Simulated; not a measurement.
**V₂Ga₅ (space group P4/mbm, No. 127)**

```cif
data_Ga10V4
_chemical_formula_sum 'V4 Ga10'
_space_group_name_H-M_alt 'P 1'
_space_group_IT_number 1
_cell_length_a 8.85387
_cell_length_b 8.85387
_cell_length_c 2.64440
_cell_angle_alpha 90.000
_cell_angle_beta 90.000
_cell_angle_gamma 90.000
loop_
_space_group_symop_operation_xyz
  'x, y, z'
loop_
_atom_site_label
_atom_site_type_symbol
_atom_site_fract_x
_atom_site_fract_y
_atom_site_fract_z
_atom_site_occupancy
V1 V 0.67947 0.17947 0.50000 1
V2 V 0.32053 0.82053 0.50000 1
V3 V 0.82053 0.67947 0.50000 1
V4 V 0.17947 0.32053 0.50000 1
Ga1 Ga 0.56141 0.70630 0.00000 1
Ga2 Ga 0.43859 0.29370 0.00000 1
Ga3 Ga 0.29370 0.56141 0.00000 1
Ga4 Ga 0.70630 0.43859 0.00000 1
Ga5 Ga 0.06141 0.79370 0.00000 1
Ga6 Ga 0.93859 0.20630 0.00000 1
Ga7 Ga 0.79370 0.93859 0.00000 1
Ga8 Ga 0.20630 0.06141 0.00000 1
Ga9 Ga 0.50000 0.00000 0.00000 1
Ga10 Ga 0.00000 0.50000 0.00000 1
```

Method: PBEsol, spin-orbit coupling left out. Settings: 5×5×14 k-points, 0.05 eV Fermi–Dirac smearing.

- Volume per atom = 14.81 Å³
- Density = 7.22 g/cm³
- Band gap = zero
- Total energy = -3498.358 eV/atom (σ→0; compares only within this code and set-up)

Stability against distortions was not tested. Starting moments died away, wholly or in part, for the base; another magnetic solution may exist. The final runs are not spin-polarised.
